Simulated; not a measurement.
Input and output of a self-consistent single point for YbAl2Pd (Cmcm, 8 atoms in the cell) (unnamed code).

Method of the run: PBEsol with spin-orbit coupling, PAW files made with PBE (plane waves; the unnamed code).

```yaml
crystal:
  lattice:
    - [2.14273, -4.98154, 0.00000]
    - [2.14273, 4.98154, 0.00000]
    - [0.00000, 0.00000, 7.27003]
  atoms:
    - { symbol: Yb, position: [0.56352, 0.43648, 0.75000] }
    - { symbol: Yb, position: [0.43648, 0.56352, 0.25000] }
    - { symbol: Al, position: [0.84836, 0.15164, 0.94444] }
    - { symbol: Al, position: [0.15164, 0.84836, 0.05556] }
    - { symbol: Al, position: [0.15164, 0.84836, 0.44444] }
    - { symbol: Al, position: [0.84836, 0.15164, 0.55556] }
    - { symbol: Pd, position: [0.28398, 0.71602, 0.75000] }
    - { symbol: Pd, position: [0.71602, 0.28398, 0.25000] }
```

Reference input (self-consistent single point, DFT, PBEsol, plane waves, PAW files made with PBE): basis.ecutwfc = 420 eV; kpoints.mp_grid.grid = 5 5 3; hamiltonian.xc = pbesol; hamiltonian.pseudopotentials = {kind: paw} (the program's default PAW files); scf.occupations.method = gaussian; scf.occupations.width = 0.1 eV. This run's input differs from it in these lines:

Unnamed-code input:
```diff
@@ -23,3 +23,6 @@
     paw: { folder: ./paw }
-    kind: paw
+    kind: paw_fr
+magnetization:
+  noncollinear: true
+  spin_orbit: true
 scf:
```

Log, with long lists cut:

```
SCF iter   1: F=—  HF=-43329.630648 eV  |F-HF|=—  |Δ(HF+E_count)|=         —  Δρ=2.87e-1  dr2=2.26e2  dr2_m=0.00e0 (ungated)  ethr=3.10e-3  |M|=0.00e0 ∫|m|=0.00e0 μB  |m|>n=0.0e0 m-floor=0.0e0 τ_xc=0.0e0  β_m=0.30  ⟨swp⟩=8.6  Hψ=6057  notcnv=0  defer=2
all-band conjugate gradients solve this SCF's bands
preconditioner: auto → Kerker (q_TF=auto, 2.518 Å⁻¹)
spin=Noncollinear: Kerker preconditioning applied to the charge; magnetization (m_x, m_y, m_z) channels mix plain (no charge-response kernel on spin).
   [... lines left out ...]
SCF iter  19: F=—  HF=-43306.271490 eV  |F-HF|=—  |Δ(HF+E_count)|=   4.62e-8  Δρ=1.64e-5  dr2=3.70e-7  dr2_m=0.00e0 (ungated)  ethr=4.73e-10  |M|=0.00e0 ∫|m|=0.00e0 μB  |m|>n=0.0e0 m-floor=0.0e0 τ_xc=0.0e0  β_m=0.54  ⟨swp⟩=2.0  Hψ=1810  notcnv=0  defer=188
SCF iter  20: F=-43306.271490 eV  HF=-43306.271490 eV  |F-HF|=7.93e-10  |Δ(HF+E_count)|=   1.62e-8  Δρ=1.11e-6  dr2=1.63e-9  dr2_m=0.00e0 (ungated)  ethr=1.04e-10  |M|=0.00e0 ∫|m|=0.00e0 μB  |m|>n=0.0e0 m-floor=0.0e0 τ_xc=0.0e0  ⟨swp⟩=16.3  Hψ=7556  notcnv=0
SCF 1 converged in 20 iterations: F = -43306.271490 eV  dr2 = 1.63e-9
Magnetization: |M| = 0.0000 μB,  M = (+0.0000, +0.0000, +0.0000) μB
Absolute magnetization: 0.0000 μB (∫|m|)
  site 0: m = (+0.0000, +0.0000, +0.0000) μB, |m| = 0.0000 μB  (R = 1.15 Å)
  site 1: m = (+0.0000, +0.0000, +0.0000) μB, |m| = 0.0000 μB  (R = 1.15 Å)
  site 2: m = (+0.0000, +0.0000, +0.0000) μB, |m| = 0.0000 μB  (R = 1.07 Å)
  site 3: m = (+0.0000, +0.0000, +0.0000) μB, |m| = 0.0000 μB  (R = 1.07 Å)
  site 4: m = (+0.0000, +0.0000, +0.0000) μB, |m| = 0.0000 μB  (R = 1.07 Å)
  site 5: m = (+0.0000, +0.0000, +0.0000) μB, |m| = 0.0000 μB  (R = 1.07 Å)
  site 6: m = (+0.0000, +0.0000, +0.0000) μB, |m| = 0.0000 μB  (R = 1.07 Å)
  site 7: m = (+0.0000, +0.0000, +0.0000) μB, |m| = 0.0000 μB  (R = 1.07 Å)
Free energy (F): -43306.271490 eV
   [... lines left out ...]
Fermi energy:    11.916213 eV
   [... lines left out ...]
  atom   8  Pd     0.00000000    -0.13953746     0.00000000
--- Stress (GPa, compression-positive) ---
       -4.749009       0.000000       0.000000
        0.000000      -1.491025       0.000000
        0.000000       0.000000      -4.680617
  P = ⅓ Tr σ = -3.6402 GPa (-36.402 kbar)
  The stress holds the Pulay correction. Without it, at fixed plane waves, as pw.x and ABINIT print it: P = -3.7098 GPa
```

The run converged in 20 iterations. No starting moments were set, so the magnetization was held at zero: the zero moments in the log are imposed, and a magnetic state of Yb was not tried. Against the reference run the pressure goes from -3.30 to -3.64 GPa and the largest force goes from 0.133 to 0.147 eV/Å.

The starting cell comes from a database of computed structures (which also holds hypothetical and non-ambient phases and stackings), without a prior relaxation at this level. With a pressure of about -4 GPa the cell is away from its equilibrium volume at this level. The unnamed code's pressure includes its estimate of the finite-basis (Pulay) stress.

Cost on one core of a shared machine: roughly 2 min.
